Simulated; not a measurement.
**Pressure series in Al**

Consider Al in the fcc (Cu type) structure (space group Fm-3m, No. 225; a = 3.983 Å).

Cell and atoms are relaxed at each pressure.

Calculations: LDA (PAW, no SOC).

Notes on the quantities. enthalpy: H = E + PV relative to the base's energy.

```json
[
 {"change": "base", "shortest interatomic distance": "2.816 Å", "density": "2.84 g/cm³", "enthalpy": "–"},
 {"change": "pressure −2 GPa", "shortest interatomic distance": "2.840 Å", "density": "2.77 g/cm³", "enthalpy": "-0.20 eV/atom"},
 {"change": "pressure −1 GPa", "shortest interatomic distance": "2.828 Å", "density": "2.80 g/cm³", "enthalpy": "-0.10 eV/atom"},
 {"change": "pressure 0.9 GPa", "shortest interatomic distance": "(withheld)", "density": "2.87 g/cm³", "enthalpy": "+0.09 eV/atom"},
 {"change": "pressure 2.1 GPa", "shortest interatomic distance": "2.794 Å", "density": "2.91 g/cm³", "enthalpy": "+0.20 eV/atom"},
 {"change": "pressure 4.5 GPa", "shortest interatomic distance": "2.771 Å", "density": "(withheld)", "enthalpy": "+0.43 eV/atom"},
 {"change": "pressure 9 GPa", "shortest interatomic distance": "2.735 Å", "density": "3.10 g/cm³", "enthalpy": "+0.85 eV/atom"},
 {"change": "pressure 15 GPa", "shortest interatomic distance": "2.695 Å", "density": "(withheld)", "enthalpy": "+1.38 eV/atom"},
 {"change": "pressure 22.5 GPa", "shortest interatomic distance": "2.653 Å", "density": "3.39 g/cm³", "enthalpy": "+2.01 eV/atom"},
 {"change": "pressure 30 GPa", "shortest interatomic distance": "2.619 Å", "density": "3.53 g/cm³", "enthalpy": "+2.61 eV/atom"}
]
```

### Question
What belongs in the blanks?

### Answer

- pressure 0.9 GPa, shortest interatomic distance: 2.806 Å
- pressure 4.5 GPa, density: 2.98 g/cm³
- pressure 15 GPa, density: 3.24 g/cm³

Load acts through the strain it causes; cell and atoms are relaxed under it. Whether these cells are dynamically stable was not tested. Competing high-pressure phases were not computed.
